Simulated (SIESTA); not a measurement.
A user runs SIESTA on LiCu₂Rh₄O₈ (C2/m, 15 atoms in the cell) and asks whether the run is sound. The aim is a self-consistent single point with DFT, LDA PW92, numerical atomic orbitals DZP, PseudoDojo LDA standard norm-conserving potentials (rewritten from UPF to PSML).

Cell that was meant: a = 6.0033 Å, b = 6.0033 Å, c = 6.2978 Å, α = 118.49°, β = 118.49°, γ = 60.05°.

Part of the input:

```
PAO.BasisSize                DZP
PAO.EnergyShift              0.01 Ry
PAO.Polarization.NonPerturbative true
MeshCutoff                   400 eV
%block kgrid.MonkhorstPack
    3   0   0  0.0
    0   3   0  0.0
```

Log, with long lists cut:

```
reinit: Reading from file input.fdf

reinit: System Name: LiCu2(RhO2)4
reinit: System Label: LiCu2(RhO2)4

   [... lines left out ...]
        5.197585    3.004080    0.000000
       -3.469746    0.000000    5.255737

outcell: Cell vector modules (Ang)   :    6.003281    6.003281    6.297770
outcell: Cell angles (23,13,12) (deg):    118.4900    118.4900     60.0538
outcell: Cell volume (Ang**3)        :    164.1257
new_DM -- step:     1
Initializing Density Matrix...

Attempting to read DM from file... Failed...
DM filled with atomic data:

InitMesh: MESH = 18 x 18 x 18 = 5832
InitMesh: Mesh cutoff (required, used) =    29.399    32.418 Ry

stepf: Fermi-Dirac step function
        iscf     Eharris(eV)        E_KS(eV)     FreeEng(eV)     dDmax    Ef(eV) dHmax(eV)
   scf:    1   -25956.682129   -26609.899782   -26609.987418  4.430836  0.527957 92.265506
   scf:    2   -26510.597362   -26837.839667   -26837.966012  1.523780 -1.899750 42.954144
   scf:    3   -26956.183784   -26937.886256   -26937.948304  0.905461 -2.542228  4.548409
   scf:    4   -26941.413018   -26940.553032   -26940.613116  0.206794 -2.510926  1.983202
   scf:    5   -26941.206363   -26940.968640   -26941.031303  0.087235 -2.735128  0.776767
   [... lines left out ...]
   scf:    9   -26941.041423   -26941.041311   -26941.103710  0.003130 -2.781263  0.040870
   scf:   10   -26941.041336   -26941.041345   -26941.103756  0.000703 -2.779817  0.012338
   scf:   11   -26941.041335   -26941.041352   -26941.103753  0.000624 -2.780364  0.018477
   scf:   12   -26941.041398   -26941.041381   -26941.103767  0.000487 -2.781101  0.001829
   scf:   13   -26941.041395   -26941.041388   -26941.103768  0.000107 -2.781366  0.001293
   scf:   14   -26941.041396   -26941.041392   -26941.103769  0.000046 -2.781482  0.000345
SCF Convergence by DM+H criterion
max |DM_out - DM_in|         :     0.0000456975
max |H_out - H_in|      (eV) :     0.0003445090
SCF cycle converged after 14 iterations

Using DM_out to compute the final energy and forces

siesta: E_KS(eV) =           -26941.0414

siesta: E_KS - E_eggbox =    -26941.0414

siesta: Atomic forces (eV/Ang):
     1   -0.000000    0.000000    0.000001
     2   -0.824570    0.000000 -223.892677
     3    0.824569   -0.000000  223.892697
     4   -0.000001    0.000000   -0.000001
     5    0.000001    0.000001    0.000000
     6    0.000001   -0.000001    0.000000
     7   -0.000000    0.000000    0.000001
     8   -1.202294   -4.067276  -13.306067
     9    1.202294    4.067273   13.306066
    10    1.202294   -4.067273   13.306066
   [... lines left out ...]
siesta: FreeEng =    -26941.103769
   [... lines left out ...]
siesta:    -0.000000   -1.595626    0.000000
siesta:    -0.007013    0.000000   -3.762093

siesta: Cell volume =        164.125747 Ang**3

siesta: Pressure (static):
siesta:                Solid            Molecule  Units
siesta:           0.02529169          0.02558534  Ry/Bohr**3
siesta:           2.32217639          2.34913769  eV/Ang**3
siesta:        3720.53675578       3763.73350956  kBar
```

**Question.** Can these results be used? Check the input.

**Answer.** The run is not sound. The fault is an energy in the wrong unit. MeshCutoff is given as 400 eV where 400 Ry was meant. SIESTA reads the unit as written, and a Ry is 13.6 eV, so the required cutoff is only 29.399 Ry (see the InitMesh lines) and the real-space grid is far too coarse. To fix it, write the unit as Ry. The run converged in 14 iterations without an error; against the sound input the free energy falls by 5.89 eV/atom, the pressure goes from -13.82 to 372.1 GPa and the largest force goes from 0.302 to 223.9 eV/Å.

The sound input it was made from differs as follows (other fixes are possible):
```diff
-MeshCutoff                   400 eV
+MeshCutoff                   400 Ry
```

With that input, the run converged in 21 iterations: free energy E − TS -26852.6871 eV; Fermi level (on the code's own zero) -4.45 eV; pressure -13.82 GPa; largest force (vector length) 0.302 eV/Å (DFT, LDA PW92, numerical atomic orbitals DZP, PseudoDojo LDA standard norm-conserving potentials (rewritten from UPF to PSML)).

On the sound input: the starting cell comes from a database of computed structures (which also holds hypothetical and non-ambient phases and stackings), without a prior relaxation at this level. Spin polarisation is off; with an odd number of electrons in the cell that forces a metal, and a magnetic state may lie lower. Values carry the incompleteness of an atom-centred basis. With a pressure of about -14 GPa the cell is away from its equilibrium volume at this level. Without a gap this mesh is coarse (it stands for a supercell whose shortest vector is 18 Å).
